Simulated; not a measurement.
Start of a relaxation of (Al,Nb)N alloy cell AlNb7N8 (rock salt start), prepared with a machine-learned potential:

```xyz
16
Lattice="0.0000 4.4099 4.4099 4.4099 0.0000 4.4099 4.4099 4.4099 0.0000" Properties=species:S:1:pos:R:3 pbc="T T T"
Al     0.0000     0.0000     0.0000
Nb     2.2049     2.2050     0.0000
Nb     2.2049     0.0000     2.2050
Nb     4.4099     2.2050     2.2050
Nb     0.0000     2.2050     2.2050
Nb     2.2049     4.4099     2.2050
Nb     2.2049     2.2050     4.4099
Nb     4.4099     4.4099     4.4099
N      2.2050     2.2049     2.2049
N      4.4099     4.4099     2.0603
N      4.4099     2.0603     4.4099
N      6.7595     4.4099     4.4099
N      2.0604     4.4099     4.4099
N      4.4099     6.7595     4.4099
N      4.4099     4.4099     6.7595
N      6.6150     6.6148     6.6149
```

Method: PBE (plane waves to 420 eV, PAW). No spin–orbit coupling; the runs are not spin-polarised. Its k-point mesh 5×5×5, Fermi–Dirac width 0.05 eV.

Held fixed: nothing of the cell; free forces relaxed under 0.03 eV/Å. The start is cubic (Fm-3m) but for tiny displacements, and the relaxation could break that symmetry.

Q: What does it relax into, and how much energy is released?

A: The energy falls by 0.216 eV, and the end has space group R3m. The cubic cell is unstable and distorts along a body diagonal of the cube; the end below is one of several equivalent ones.

```xyz
16
Lattice="-0.0219 4.3987 4.3987 4.3768 0.0000 4.3768 4.3768 4.3768 0.0000" Properties=species:S:1:pos:R:3 pbc="T T T"
Al    -0.0286     0.0286     0.0286
Nb     2.1251     2.2517    -0.0913
Nb     2.1251    -0.0913     2.2517
Nb     4.4681     2.2517     2.2517
Nb     0.0996     2.2428     2.2428
Nb     2.1340     4.2772     2.2428
Nb     2.1340     2.2428     4.2772
Nb     4.3823     4.3712     4.3712
N      2.2839     2.0928     2.0928
N      4.3325     4.4211     2.0558
N      4.3325     2.0558     4.4211
N      6.6977     4.4211     4.4211
N      2.0272     4.4326     4.4326
N      4.3210     6.7264     4.4326
N      4.3210     4.4326     6.7264
N      6.6346     6.4957     6.4957
```
